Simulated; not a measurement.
Start of a relaxation of ZrO4Si (zircon start, 24-atom cell) (held in this type by symmetry, stable or not):

```
CELL_PARAMETERS angstrom
      0.00000     0.00000    -5.99533
      0.00000     6.61984     0.00000
      6.61984     0.00000     0.00000
ATOMIC_POSITIONS crystal
  Zr 0.00000 0.00000 0.00000
  Zr 0.50000 0.50000 0.50000
  Zr 0.75000 0.50000 0.00000
  Zr 0.25000 0.00000 0.50000
  Si 0.75000 0.00000 0.50000
  Si 0.25000 0.50000 0.00000
  Si 0.50000 0.00000 0.00000
  Si 0.00000 0.50000 0.50000
  O  0.18080 0.31489 0.50000
  O  0.68080 0.81489 0.00000
  O  0.93080 0.00000 0.68511
  O  0.43080 0.50000 0.18511
  O  0.68080 0.18511 0.00000
  O  0.18080 0.68511 0.50000
  O  0.93080 0.00000 0.31489
  O  0.43080 0.50000 0.81489
  O  0.56920 0.18511 0.50000
  O  0.06920 0.68511 0.00000
  O  0.31920 0.00000 0.18511
  O  0.81920 0.50000 0.68511
  O  0.56920 0.81489 0.50000
  O  0.06920 0.31489 0.00000
  O  0.81920 0.50000 0.31489
  O  0.31920 0.00000 0.81489
```

Calculation: PBE (plane waves to 420 eV, PAW). Spin–orbit coupling is left out. Its k-point mesh 4×4×4, Fermi–Dirac width 0.01 eV.

Held fixed: nothing of the cell; free forces relaxed under 0.03 eV/Å.

Question: What does it relax into, and how much energy is released?

Answer: The energy falls by 0.095 eV, and the end has space group I4_1/amd, which the start had and the run cannot lower.

```
CELL_PARAMETERS angstrom
      0.00000     0.00000    -6.02266
      0.00000     6.67748     0.00000
      6.67748     0.00000     0.00000
ATOMIC_POSITIONS crystal
  Zr 0.00000 0.00000 0.00000
  Zr 0.50000 0.50000 0.50000
  Zr 0.75000 0.50000 0.00000
  Zr 0.25000 0.00000 0.50000
  Si 0.75000 0.00000 0.50000
  Si 0.25000 0.50000 0.00000
  Si 0.50000 0.00000 0.00000
  Si 0.00000 0.50000 0.50000
  O  0.18029 0.31622 0.50000
  O  0.68029 0.81622 0.00000
  O  0.93029 0.00000 0.68378
  O  0.43029 0.50000 0.18378
  O  0.68029 0.18378 0.00000
  O  0.18029 0.68378 0.50000
  O  0.93029 0.00000 0.31622
  O  0.43029 0.50000 0.81622
  O  0.56971 0.18378 0.50000
  O  0.06971 0.68378 0.00000
  O  0.31971 0.00000 0.18378
  O  0.81971 0.50000 0.68378
  O  0.56971 0.81622 0.50000
  O  0.06971 0.31622 0.00000
  O  0.81971 0.50000 0.31622
  O  0.31971 0.00000 0.81622
```
